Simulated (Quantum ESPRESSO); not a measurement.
## One base run on a sheet of SnS2 (3 atoms in the cell) and variants with one or more settings moved

```
SnS2
1.0
    3.52403     0.00000     0.00000
   -1.76201     3.05190     0.00000
    0.00000     0.00000    16.93630
Sn S
1 2
Cartesian
  0.00000   0.00000   8.46815
  0.00000   2.03460   9.93631
  1.76201   1.01730   6.99999
```

Base run A: PBE, GBRV 1.5 ultrasoft (PBE) pseudopotentials in Quantum ESPRESSO, self-consistent single point.

Its settings: ecutwfc = 40 Ry; ecutrho = 200 Ry; occupations = smearing; smearing = fd; degauss = 0.0073499 Ry; potentials = {Sn: sn_pbe_v1.4.uspp.F.UPF, S: s_pbe_v1.4.uspp.F.UPF}; K_POINTS = automatic 9 9 1 0 0 0; conv_thr = 1e-10 Ry; mixing_beta = 0.3.

The starting cell was generated: these elements placed on a structure prototype, without a prior relaxation; it need not be a known phase or ordering of this composition. Its lattice was rescaled in the plane by a random factor within 2.5 % of one.

ΔF is the free energy per atom less that of run A. A dash stands where there is no value to compare (another energy zero or no entropy term, no result, no spin, no clean gap, or a mesh too coarse for one). Absolute energies have different zeros for different potentials, functionals, Hubbard and dispersion terms and are not compared across them.

Run A gave: largest force (eV/Å) 0.910; gap on the mesh (eV) 1.731; k-points 12; valence electrons 26.

Runs:
- B: nosym: default → true
- C: ecutrho: 200 Ry → 400 Ry
- D: 1 x 2 x 1 supercell, mesh divided and rounded up; K_POINTS: automatic 9 9 1 0 0 0 → automatic 9 5 1 0 0 0
- E: ecutwfc: 40 Ry → 52 Ry; ecutrho: 200 Ry → 260 Ry
- F: lattice scaled in the plane by 0.985
- G: conv_thr: 1e-10 Ry → 7.3e-07 Ry
- H: pseudopotentials: {Sn: sn_pbe_v1.4.uspp.F.UPF, S: s_pbe_v1.4.uspp.F.UPF} → {Sn: sn_lda_v1.4.uspp.F.UPF, S: s_lda_v1.4.uspp.F.UPF} [LDA (PZ)]
- I: K_POINTS: automatic 9 9 1 0 0 0 → automatic 6 6 1 0 0 0
- J: tstress: true → default; ecutwfc: 40 Ry → 75 Ry; ecutrho: 200 Ry → default; pseudopotentials: {Sn: sn_pbe_v1.4.uspp.F.UPF, S: s_pbe_v1.4.uspp.F.UPF} → {Sn: Sn.upf, S: S.upf}; K_POINTS: automatic 9 9 1 0 0 0 → automatic 4 4 1 0 0 0; input_dft: default → pbe0; nqx1, nqx2, nqx3: default → 1 [PBE0, PseudoDojo standard norm-conserving pseudopotentials; exact exchange is summed over a single q-point, so the gap and force are not converged]
- K: input_dft: default → pw91 [PW91]
- L: conv_thr: 1e-10 Ry → 1e-07 Ry
- M: PseudoDojo stringent norm-conserving pseudopotentials, with more electrons in the valence than in J; ecutwfc: 40 Ry → 105 Ry; ecutrho: 200 Ry → default; pseudopotentials: {Sn: sn_pbe_v1.4.uspp.F.UPF, S: s_pbe_v1.4.uspp.F.UPF} → {Sn: Sn.upf, S: S.upf}

Task: What does run G change against A?

Result: The free energy hardly moves (within 1 meV/atom), the largest force goes from 0.910 to 0.922 eV/Å and the gap on the mesh hardly changes (1.731 to 1.732 eV).

| run | ΔF (meV/atom) | largest force (eV/Å) | gap on the mesh (eV) | k-points | valence electrons |
|---|---|---|---|---|---|
| A | 0.00 | 0.910 | 1.731 | 12 | 26 |
| B | 0.00 | 0.910 | 1.731 | 41 | 26 |
| C | -0.02 | 0.910 | 1.731 | 12 | 26 |
| D | -0.06 | 0.910 | 1.663 | 23 | 52 |
| E | -36.3 | 0.911 | 1.732 | 12 | 26 |
| F | 55.4 | 1.215 | 1.738 | 12 | 26 |
| G | 0.00 | 0.922 | 1.732 | 12 | 26 |
| H | – | 0.438 | 1.537 | 12 | 26 |
| I | 2.7 | 0.904 | 1.678 | 7 | 26 |
| J | – | 0.275 | 4.007 | 10 | 26 |
| K | – | 0.915 | 1.705 | 12 | 26 |
| L | 0.00 | 0.909 | 1.731 | 12 | 26 |
| M | – | 0.919 | 1.736 | 12 | 34 |
